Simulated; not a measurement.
The (115) surface of silicon, 2 pairs of surface atoms bonded, H on all but both atoms of one pair (paired Si at depth 0.0 Å) (bottom of the slab: built like the top, H on every dangling bond, free)

Calculation: PBE (plane waves to 420 eV, PAW).

Slab: 58 atoms, 14.1 Å thick at the start with caps and adatoms; k 4x3x1, smearing 0.025 eV, dipole-corrected; 8 atoms held, the rest relaxed; no symmetry held; no spin, no spin-orbit, no U. In PBE it lies 0.01 eV a 1x1 cell over the lowest computed structure of the same composition (2 pairs of surface atoms bonded, H on all but both atoms of one pair (paired Si at depth 1.1 Å), spin-polarised start).

- gap of the slab on its k-mesh = 0.80 eV
- highest filled level below the top vacuum level = 5.02 eV
- energy released by relaxation = 2.27 eV
- cost = very roughly 28 core-minutes
